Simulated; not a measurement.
A run: GaSb with a change (tensor shear ε_xy = +0.86 %); plane-wave PAW DFT at the PBE level (420 eV), without spin-orbit coupling.

Input:

Input:
```yaml
crystal:
  lattice:
    - [0.0267177471, 3.1067147837, 3.1067147837]
    - [3.1067147837, 0.0267177471, 3.1067147837]
    - [3.1334325308, 3.1334325308, 0]
  atoms:
    - { symbol: Ga, position: [0, 0, 0] }
    - { symbol: Sb, position: [0.25, 0.25, 0.25] }
basis: { ecutwfc: 420, ecutrho_ratio: 4, xc_grid: 2, fft_grid_basis: typed }
kpoints: { mp_grid: { grid: [13, 13, 13] } }
hamiltonian:
  xc: pbe
  dispersion: none
  pseudopotentials: { kind: paw }
scf: { occupations: { method: fermi_dirac, width: 0.05 }, convergence: { dr2_threshold: 0.0000000002 } }
relax: { f_tol: 0.005, max_steps: 50 }
output: { forces: true, stress: true }
checkpoint: { write: state.ck, write_every: 1000 }
```

Output (explanatory and most iteration lines left out):

```
Relaxation: its limit of steps is 50 (relax.max_steps)
Pseudopotential: Ga, paw, valence charge 13
Pseudopotential: Sb, paw, valence charge 15
Crystal: 2 atoms, lattice volume = 59.966 Å³
Basis set: ecut = 420 eV, 1211 PW (Γ), exchange–correlation on 60×60×60 points (8 copies of the dense FFT grid, shifted against one another)
Bands: 18, of which v1, the nominal top of the filled ones, is band 14 counted from 1 (13 counted from 0)
Symmetry: 4 space group operations
Space group: Imm2 (ITA 44), of the structure as read, at distance tolerance 3.9e-5 Å
k-points: 343 of 2197 (time reversal used)
Functional: x = pbe(κ = 0.804, μ = 0.2195149727645171), c = pbe(β = 0.06672455060314922)
SCF iter   1: F=—  HF=-10267.839103 eV  |F-HF|=—  |Δ(HF+E_count)|=         —  Δρ=1.35e-3  dr2=2.02e-3  ethr=1.77e-3  ⟨swp⟩=6.0  Hψ=31345  notcnv=0
SCF iter   2: F=—  HF=-10267.837590 eV  |F-HF|=—  |Δ(HF+E_count)|=   1.51e-3  Δρ=6.24e-4  dr2=2.82e-4  ethr=7.21e-6  ⟨swp⟩=2.0  Hψ=12141  notcnv=0
SCF 1 converged in 8 iterations: F = -10267.837631 eV  dr2 = 6.90e-11
relax step   1: F+E_penalty+E_count = -10267.83763126 eV  Δ(F+E_penalty+E_count) = +0.000e0 eV  max|allowed force component| = 1.049e-1 eV/Å  Δτ_max = 0.0000 Å  (8 SCF iters, accepted)
Crystal: 2 atoms, lattice volume = 59.966 Å³
SCF iter   1: F=—  HF=-10267.837772 eV  |F-HF|=—  |Δ(HF+E_count)|=         —  Δρ=1.10e-3  dr2=2.53e-4  ethr=8.86e-7  ⟨swp⟩=2.0  Hψ=23541  notcnv=0
SCF iter   2: F=—  HF=-10267.837748 eV  |F-HF|=—  |Δ(HF+E_count)|=   2.32e-5  Δρ=5.94e-4  dr2=9.12e-5  ethr=8.86e-7  ⟨swp⟩=1.0  Hψ=6174  notcnv=0
SCF 2 converged in 9 iterations: F = -10267.837750 eV  dr2 = 6.05e-11
relax step   2: F+E_penalty+E_count = -10267.83774962 eV  Δ(F+E_penalty+E_count) = -1.184e-4 eV  max|allowed force component| = 9.638e-2 eV/Å  Δτ_max = 0.0140 Å  (9 SCF iters, accepted)
Crystal: 2 atoms, lattice volume = 59.966 Å³
SCF iter   1: F=—  HF=-10267.838404 eV  |F-HF|=—  |Δ(HF+E_count)|=         —  Δρ=5.30e-4  dr2=5.85e-5  ethr=2.08e-6  ⟨swp⟩=3.9  Hψ=20830  notcnv=0
SCF iter   2: F=—  HF=-10267.838397 eV  |F-HF|=—  |Δ(HF+E_count)|=   6.51e-6  Δρ=2.37e-4  dr2=1.14e-5  ethr=2.09e-7  ⟨swp⟩=1.1  Hψ=9258  notcnv=0
SCF 3 converged in 6 iterations: F = -10267.838398 eV  dr2 = 1.07e-10
relax step   3: F+E_penalty+E_count = -10267.83839836 eV  Δ(F+E_penalty+E_count) = -6.487e-4 eV  max|allowed force component| = 1.651e-4 eV/Å  Δτ_max = 0.0067 Å  (6 SCF iters, accepted)
SCF converged after 6 iterations
Free energy (F): -10267.838398 eV
Internal energy: -10267.838145 eV  (E = F + TS)
E sigma→0 (E₀):  -10267.838272 eV
Entropy (-TS):   -0.000253 eV (-0.127 meV/atom)
Fermi energy:    7.217809 eV
--- Forces (eV/Å), atoms counted from 1 ---
  atom   1  Ga    -0.00000000     0.00000000     0.00016767
  atom   2  Sb     0.00000000    -0.00000000    -0.00016261
--- Stress (GPa, compression-positive) ---
        0.017155      -0.629182      -0.000000
       -0.629182       0.017155      -0.000000
       -0.000000      -0.000000       0.007182
  P = ⅓ Tr σ = 0.0138 GPa (0.138 kbar)
--- Relaxed structure (3 steps of the walk, 3 accepted, 0 SCFs on fresh bases) ---
  atoms:
    - { symbol: Ga, position: [0.0011752154900950898, 0.0011752154900950898, -0.0011752154900950896] }
    - { symbol: Sb, position: [0.24882478450990494, 0.24882478450990494, 0.251175215490095] }
```

With Sb present, leaving out spin-orbit coupling can change the band edges. The cells carry an imposed strain or load. No phonon test of stability was made. The final runs are not spin-polarised. The cell was made from GaSb in the zinc blende structure (space group F-43m, No. 216) by this change: tensor shear ε_xy = +0.86 %.
